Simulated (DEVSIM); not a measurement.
Device: Al/SiO2/p-Ge capacitor, at 300 K.

| layer (left to right) | material | thickness (nm) | Na (cm⁻³) |
|---|---|---|---|
| 1 | SiO2 | 27.0 | - |
| 2 | Ge | 790 | 5.7e17 |

Metal gate on the left, work function 4.1 eV. Fixed charge at the semiconductor interface 2.7e11 cm⁻² (in units of +e); no interface traps.

The device is made up for the run: typed textbook-type constants, with dimensions and the other settings drawn at random. Values at 300 K.

```tsv
parameter	SiO2	Ge
gap (eV)	9	0.664
affinity (eV)	0.9	4
permittivity	3.9	16
Nc (cm⁻³)	-	1.04e19
Nv (cm⁻³)	-	6e18
```

Model (solved in DEVSIM): 1D Poisson equation in equilibrium, Boltzmann statistics, complete ionisation; no quantum confinement or tunnelling. Metal contacts follow the ideal Schottky-Mott rule: no Fermi-level pinning, no interface dipoles.

The SiO2 thickness was swept, all else fixed.

```csv
SiO2 thickness (μm),capacitance of the dielectric stack (μF/cm²),minimum of the low-frequency capacitance (μF/cm²),flat-band voltage (V)
0.011,0.314,0.179,-0.64
0.015,0.230,0.149,-0.69
0.019,0.182,0.126,-0.74
0.023,0.150,…,-0.79
0.027,0.128,0.0977,-0.84
0.032,0.108,0.0854,-0.90
```

### Question
Complete the blanks.

### Answer

- 0.023, minimum of the low-frequency capacitance (μF/cm²): 0.110
